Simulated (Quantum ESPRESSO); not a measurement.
## Input and output of a self-consistent single point for Ca4MgB4C2O18H6 (C2/m, 35 atoms in the cell) (Quantum ESPRESSO)

Computed with PBEsol, GBRV 1.5 ultrasoft (PBESOL) pseudopotentials (plane waves; Quantum ESPRESSO).

The input file:

```fortran
&CONTROL
 calculation = 'scf'
 prefix = 'Ca4MgB4H6(CO9)2'
 outdir = './tmp'
 pseudo_dir = './'
 tprnfor = .true.
 tstress = .true.
/
&SYSTEM
 ibrav = 0
 nat = 35
 ntyp = 6
 ecutwfc = 40
 ecutrho = 200
 occupations = 'smearing'
 smearing = 'marzari-vanderbilt'
 degauss = 0.0036749
/
&ELECTRONS
 conv_thr = 1.0d-10
/
ATOMIC_SPECIES
Ca    40.0780  ca_pbesol_v1.uspp.F.UPF
Mg    24.3050  mg_pbesol_v1.4.uspp.F.UPF
B     10.8100  b_pbesol_v1.4.uspp.F.UPF
C     12.0110  c_pbesol_v1.2.uspp.F.UPF
O     15.9990  o_pbesol_v1.2.uspp.F.UPF
H      1.0080  h_pbesol_v1.4.uspp.F.UPF
ATOMIC_POSITIONS {crystal}
Ca    0.9217500000    0.3891100000    0.1548000000
Ca    0.6108900000    0.0782500000    0.8452000000
Ca    0.0782500000    0.6108900000    0.8452000000
Ca    0.3891100000    0.9217500000    0.1548000000
Mg    0.0000000000    0.0000000000    0.0000000000
B     0.7600000000    0.2400000000    0.5000000000
B     0.2400000000    0.7600000000    0.5000000000
B     0.0948000000    0.0948000000    0.6171000000
B     0.9052000000    0.9052000000    0.3829000000
C     0.3048000000    0.3048000000    0.2515000000
C     0.6952000000    0.6952000000    0.7485000000
O     0.0994000000    0.0994000000    0.3071000000
O     0.9006000000    0.9006000000    0.6929000000
O     0.9124300000    0.1978300000    0.7204000000
O     0.8021700000    0.0875700000    0.2796000000
O     0.0875700000    0.8021700000    0.2796000000
O     0.1978300000    0.9124300000    0.7204000000
O     0.7029900000    0.3799900000    0.3095000000
O     0.6200100000    0.2970100000    0.6905000000
O     0.2970100000    0.6200100000    0.6905000000
O     0.3799900000    0.7029900000    0.3095000000
O     0.8496000000    0.5804000000    0.6487000000
O     0.4196000000    0.1504000000    0.3513000000
O     0.1504000000    0.4196000000    0.3513000000
O     0.5804000000    0.8496000000    0.6487000000
O     0.1743000000    0.1743000000    0.8236000000
O     0.8257000000    0.8257000000    0.1764000000
O     0.3441000000    0.3441000000    0.0398000000
O     0.6559000000    0.6559000000    0.9602000000
H     0.6500000000    0.3600000000    0.1270000000
H     0.6400000000    0.3500000000    0.8730000000
H     0.3500000000    0.6400000000    0.8730000000
H     0.3600000000    0.6500000000    0.1270000000
H     0.2120000000    0.2120000000    0.6980000000
H     0.7880000000    0.7880000000    0.3020000000
K_POINTS {automatic}
3 3 4  0 0 0
CELL_PARAMETERS {angstrom}
   8.9431920000    -4.2008940000     0.0000000000
   8.9431920000     4.2008940000     0.0000000000
  -0.9296140000     0.0000000000     4.3585230000
```

Log, with long lists cut:

```
     Message from routine setup:
     using ibrav=0 with symmetry is DISCOURAGED, use correct ibrav instead
     G-vector sticks info
     --------------------
     sticks:   dense  smooth     PW     G-vecs:    dense   smooth      PW
     Sum        4259    3407    989               105473    75461   11687

     bravais-lattice index     =            0
     lattice parameter (alat)  =      18.6718  a.u.
     unit-cell volume          =    2210.0404 (a.u.)^3
     number of atoms/cell      =           35
     number of atomic types    =            6
     number of electrons       =       184.00
     number of Kohn-Sham states=          110
     kinetic-energy cutoff     =      40.0000  Ry
     charge density cutoff     =     200.0000  Ry
     scf convergence threshold =      1.0E-10
     mixing beta               =       0.7000
     number of iterations used =            8  plain     mixing
     Exchange-correlation= SLA  PW   PSX  PSC
                           (   1   4  10   8   0   0   0)

     crystal axes: (cart. coord. in units of alat)
               a(1) = (   0.905117  -0.425162   0.000000 )
               a(2) = (   0.905117   0.425162   0.000000 )
               a(3) = (  -0.094084   0.000000   0.441115 )

     reciprocal axes: (cart. coord. in units 2 pi/alat)
               b(1) = (  0.552415 -1.176023  0.117823 )
               b(2) = (  0.552415  1.176023  0.117823 )
               b(3) = ( -0.000000  0.000000  2.266983 )

     ./ca_pbesol_v1.uspp.F.UPF
     Pseudo is Ultrasoft + core correction, Zval = 10.0
     Using radial grid of  845 points,  6 beta functions with:
     Q(r) pseudized with  8 coefficients,  rinner =    1.500   1.500   1.500
                                                       1.500   1.500

     ./mg_pbesol_v1.4.uspp.F.UPF
     Pseudo is Ultrasoft, Zval = 10.0
     Using radial grid of  821 points,  7 beta functions with:
   [... lines left out ...]
        k(    2) = (   0.0000000   0.0000000   0.5667458), wk =   0.1111111
        k(    3) = (   0.0000000   0.0000000  -1.1334916), wk =   0.0555556
        k(    4) = (   0.1841382   0.3920077   0.0392742), wk =   0.2222222
        k(    5) = (   0.1841382   0.3920077   0.6060200), wk =   0.2222222
        k(    6) = (   0.1841382   0.3920077  -1.0942174), wk =   0.2222222
        k(    7) = (   0.1841382   0.3920077  -0.5274716), wk =   0.2222222
        k(    8) = (   0.3682763   0.0000000   0.0785484), wk =   0.1111111
        k(    9) = (   0.3682763   0.0000000   0.6452941), wk =   0.1111111
        k(   10) = (   0.3682763   0.0000000  -1.0549432), wk =   0.1111111
        k(   11) = (   0.3682763   0.0000000  -0.4881974), wk =   0.1111111
        k(   12) = (  -0.0000000  -0.7840155  -0.0000000), wk =   0.1111111
        k(   13) = (  -0.0000000  -0.7840155   0.5667458), wk =   0.2222222
        k(   14) = (  -0.0000000  -0.7840155  -1.1334916), wk =   0.1111111

     Dense  grid:   105473 G-vectors     FFT dimensions: (  90,  90,  40)

     Smooth grid:    75461 G-vectors     FFT dimensions: (  75,  75,  36)

     Initial potential from superposition of free atoms

     starting charge     183.6778, renormalised to     184.0000
     Self-consistent Calculation

     iteration #  1     ecut=    40.00 Ry     beta= 0.70
     Davidson diagonalization with overlap
     ethr =  1.00E-02,  avg # of iterations =  2.0

     total energy              =   -1060.74710746 Ry
     estimated scf accuracy    <       4.84904516 Ry

     iteration #  2     ecut=    40.00 Ry     beta= 0.70
     Davidson diagonalization with overlap
     ethr =  2.64E-03,  avg # of iterations =  3.6

     total energy              =   -1062.07106423 Ry
     estimated scf accuracy    <       3.76457705 Ry

     iteration #  3     ecut=    40.00 Ry     beta= 0.70
     Davidson diagonalization with overlap
     ethr =  2.05E-03,  avg # of iterations =  2.0

     total energy              =   -1062.72920795 Ry
     estimated scf accuracy    <       0.07771884 Ry

   [... 10 blocks of this kind left out ...]

     iteration # 14     ecut=    40.00 Ry     beta= 0.70
     Davidson diagonalization with overlap
     ethr =  1.22E-13,  avg # of iterations =  3.6

     total energy              =   -1062.76322571 Ry
     estimated scf accuracy    <          1.5E-10 Ry

     iteration # 15     ecut=    40.00 Ry     beta= 0.70
     Davidson diagonalization with overlap
     ethr =  1.00E-13,  avg # of iterations =  2.0
     End of self-consistent calculation

          k = 0.0000 0.0000 0.0000 (  9421 PWs)   bands (ev):

   -67.0451 -34.0580 -34.0372 -33.9897 -32.8207 -32.8157 -32.8152 -32.8105
   -16.5747 -16.5736 -15.5791 -15.1980 -14.7761 -14.7498 -14.3538 -14.2508
   -14.2267 -14.0875 -14.0692 -14.0258 -13.9872 -13.9214 -13.9188 -13.8535
   -13.5924 -13.5886 -13.3670 -13.3327 -13.2808 -13.1403 -13.0968 -13.0228
   -12.8594 -12.8570 -12.7370 -12.3062 -11.5493 -11.5042  -4.1139  -3.3349
    -3.0199  -2.7643  -2.5989  -2.0539  -1.2203  -1.1902  -1.0569  -1.0398
    -1.0006  -0.9459  -0.8116  -0.7681  -0.7574  -0.5864  -0.5283  -0.4349
    -0.2285   0.1413   0.3644   0.9585   1.2980   1.4401   1.7302   1.8326
     1.9038   2.0063   2.3910   2.4770   2.7768   2.8168   2.9255   3.0928
     3.1321   3.1919   3.2295   3.3235   3.3501   3.3564   3.4343   3.4832
     3.5906   3.7324   3.7507   3.8631   3.8958   3.9058   4.1968   4.2545
     4.5969   4.6635   4.7704   4.7975  10.1787  10.5439  10.5729  11.3713
    11.4485  11.6650  11.6869  11.7029  11.9250  11.9640  12.2565  12.2744
    12.5559  12.5629  12.6017  12.6489  12.6986  12.9581

          k = 0.0000 0.0000 0.5667 (  9457 PWs)   bands (ev):

   -67.0451 -34.0580 -34.0374 -33.9898 -32.8193 -32.8153 -32.8144 -32.8107
   -16.5734 -16.5323 -15.4191 -15.0254 -14.7633 -14.7324 -14.3483 -14.2514
   -14.2017 -14.1583 -14.0468 -14.0253 -14.0160 -13.9563 -13.9249 -13.8779
   -13.7480 -13.6982 -13.6516 -13.4847 -13.1585 -13.1489 -13.0881 -13.0122
   -12.9163 -12.8005 -12.5907 -12.3314 -11.6275 -11.5377  -3.9459  -3.2052
    -3.0511  -2.7261  -2.4921  -2.0227  -1.5398  -1.5247  -1.2540  -1.0354
    -0.9147  -0.7903  -0.7007  -0.5353  -0.4877  -0.4859  -0.4336  -0.4266
     0.0366   0.1948   0.3734   0.6586   1.1031   1.3014   1.7022   1.7746
     1.8577   2.1128   2.1903   2.5308   2.6662   2.7939   2.8432   3.1249
     3.1415   3.1913   3.2249   3.2390   3.2548   3.3885   3.4866   3.6666
     3.7342   3.7462   3.8342   3.8415   4.0553   4.0864   4.3055   4.3288
     4.5565   4.6469   4.7741   4.9188  10.4618  10.5521  10.9116  11.4063
   [... lines left out ...]
     the Fermi energy is     8.5548 ev
!    total energy              =   -1062.76322571 Ry
   [... lines left out ...]

     convergence has been achieved in  15 iterations

     Forces acting on atoms (cartesian axes, Ry/au):

     atom    1 type  1   force =     0.00317560   -0.00014893    0.00286978
     atom    2 type  1   force =    -0.00317560   -0.00014893   -0.00286978
     atom    3 type  1   force =    -0.00317560    0.00014893   -0.00286978
     atom    4 type  1   force =     0.00317560    0.00014893    0.00286978
     atom    5 type  2   force =     0.00000000    0.00000000    0.00000000
     atom    6 type  3   force =    -0.00000000   -0.01036061    0.00000000
   [... 24 lines left out ...]
     atom   31 type  6   force =     0.05792928    0.02768546    0.01462093
     atom   32 type  6   force =     0.05792928   -0.02768546    0.01462093
     atom   33 type  6   force =    -0.05792928   -0.02768546   -0.01462093
     atom   34 type  6   force =     0.04430709    0.00000000   -0.03149024
     atom   35 type  6   force =    -0.04430709    0.00000000    0.03149024

     Total force =     0.303008     Total SCF correction =     0.000008

          total   stress  (Ry/bohr**3)                   (kbar)     P=       18.30
   0.00008256   0.00000000   0.00009631           12.15        0.00       14.17
   0.00000000  -0.00005737   0.00000000            0.00       -8.44        0.00
   0.00009631   0.00000000   0.00034804           14.17        0.00       51.20

   JOB DONE.
```

The run converged in 15 iterations.

The starting cell comes from a database of published, mostly measured structures (it also holds non-ambient and calculated ones), without a prior relaxation at this level. Its lattice was rescaled by a random factor within 2.5 % of one. Forces in this geometry exceed 1 eV/Å.

Cost on one core of a shared machine: roughly 10 min.
